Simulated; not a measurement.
Consider a 32-atom cell of Cd(S,Se) started in the wurtzite structure, site fractions S 0.188, Se 0.812, short-range order -0.03 among the nearest mixed sites (0 is random, a negative value favours unlike neighbours), space group Cm at the end. Its start:

```yaml
crystal:
  lattice:
    - [8.71436, -0.00021, 0.00014]
    - [-4.35737, 7.54718, 0.00000]
    - [0.00023, 0.00013, 14.23339]
  atoms:
    - { symbol: Cd, position: [0.15505, 0.32753, 0.00573] }
    - { symbol: Cd, position: [0.16719, 0.33359, 0.50024] }
    - { symbol: Cd, position: [0.16723, 0.83361, 0.00768] }
    - { symbol: Cd, position: [0.16740, 0.83370, 0.49981] }
    - { symbol: Cd, position: [0.67217, 0.32691, 0.99891] }
    - { symbol: Cd, position: [0.66605, 0.33286, 0.49989] }
    - { symbol: Cd, position: [0.67217, 0.84526, 0.99891] }
    - { symbol: Cd, position: [0.66605, 0.83319, 0.49989] }
    - { symbol: Cd, position: [0.32181, 0.16131, 0.24483] }
    - { symbol: Cd, position: [0.33342, 0.16722, 0.75205] }
    - { symbol: Cd, position: [0.32181, 0.66049, 0.24483] }
    - { symbol: Cd, position: [0.33342, 0.66620, 0.75205] }
    - { symbol: Cd, position: [0.84558, 0.17279, 0.24676] }
    - { symbol: Cd, position: [0.83350, 0.16675, 0.75847] }
    - { symbol: Cd, position: [0.84479, 0.67240, 0.24650] }
    - { symbol: Cd, position: [0.83291, 0.66646, 0.75159] }
    - { symbol: S, position: [0.16826, 0.33413, 0.18684] }
    - { symbol: Se, position: [0.16445, 0.33223, 0.68813] }
    - { symbol: S, position: [0.16857, 0.83429, 0.18818] }
    - { symbol: Se, position: [0.16687, 0.83344, 0.68769] }
    - { symbol: Se, position: [0.66480, 0.33207, 0.18763] }
    - { symbol: Se, position: [0.66768, 0.33206, 0.68813] }
    - { symbol: Se, position: [0.66480, 0.83273, 0.18763] }
    - { symbol: Se, position: [0.66768, 0.83562, 0.68813] }
    - { symbol: Se, position: [0.33300, 0.16661, 0.43420] }
    - { symbol: Se, position: [0.33208, 0.16759, 0.93998] }
    - { symbol: Se, position: [0.33300, 0.66639, 0.43420] }
    - { symbol: Se, position: [0.33208, 0.66449, 0.93998] }
    - { symbol: Se, position: [0.83372, 0.16686, 0.43571] }
    - { symbol: S, position: [0.83533, 0.16767, 0.93832] }
    - { symbol: Se, position: [0.83358, 0.66679, 0.43579] }
    - { symbol: Se, position: [0.83356, 0.66678, 0.93933] }
```

The mixing enthalpy is taken against the end members in the wurtzite type, relaxed in the same cell and mesh.

All values below come from PBE (plane waves to 420 eV, PAW). Scalar-relativistic, without spin–orbit coupling; PBE gaps are too small against experiment. Its k-point mesh 4×4×2, Fermi–Dirac width 0.01 eV.

```tsv
end member	weight	volume per atom (Å³)	PBE gap (eV)
CdS	0.188	25.98	1.12
CdSe	0.812	29.76	0.54
```

Task: Predict the alloy's volume, bond lengths, mixing enthalpy and gap.

Result: 
```
Property                                                                                               Result
----------------------------------------------------------  -------------------------------------------------
volume per atom                                                                                      29.02 Å³
Cd–Se bonds                                                      2.678 Å on average, from 2.666 to 2.697 (52)
Cd–S bonds                                                       2.593 Å on average, from 2.582 to 2.605 (12)
mixing enthalpy per site of the mixed sublattice                                                        7 meV
departure of the mean lattice parameter from Vegard's line  under 0.15 %, inside the noise of the relaxations
PBE gap over the mesh and listed points off it                                                        0.60 eV
```
